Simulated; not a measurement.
Mg3Sb2: alloy series

Consider Mg$_{3}$Sb$_{2}$ (space group P-3m1, No. 164).

```xyz
5
Lattice="4.5669 0.0000 0.0000 -2.2835 3.9551 0.0000 0.0000 0.0000 7.2470" Properties=species:S:1:pos:R:3 pbc="T T T"
Sb     0.0000     2.6367     1.6577
Sb     2.2835     1.3184     5.5893
Mg     0.0000     0.0000     0.0000
Mg     0.0000     2.6367     4.5913
Mg     2.2835     1.3184     2.6557
```

The other end (x = 1) is Mg₃Sn₂ (space group P-3m1, No. 164; a hypothetical phase, not in the database extracts checked): 25.93 Å³/atom, gap zero; this end may not be an ambient phase.

Sn replaces a fraction x of Sb; each row is one arrangement (x, atoms in the cell, starting space group or random), fully relaxed.

All numbers come from r2SCAN (PAW, no spin-orbit coupling).

Notes on the quantities. mixing energy: to 0.01 eV only: unlike meshes or grids; against an end that may be hypothetical.

```tsv
variant	volume per atom	mixing energy
base	26.18 Å³	–
x(Sn) = 0.25, 10 atoms, P3m1	[?]	[?]
x(Sn) = 0.5, 10 atoms, C2/m	25.91 Å³	–
x(Sn) = 0.5, 5 atoms, P3m1	26.29 Å³	+0.04 eV/atom
x(Sn) = 0.5, 10 atoms, P2_1/m	[?]	0.00 eV/atom
```

Q: Complete the table.

A: 
- x(Sn) = 0.25, 10 atoms, P3m1, volume per atom: 26.25 Å³
- x(Sn) = 0.25, 10 atoms, P3m1, mixing energy: +0.02 eV/atom
- x(Sn) = 0.5, 10 atoms, P2_1/m, volume per atom: 26.26 Å³

Each cell is one ordered arrangement of few atoms, which overstates ordering effects compared with a random alloy. Spin-orbit coupling, missing from the scalar runs, can matter with Sb. Stability against distortions was not tested. All final runs are without spin polarisation. An odd electron count without spin: Mg6SnSb3 and Mg3SnSb.
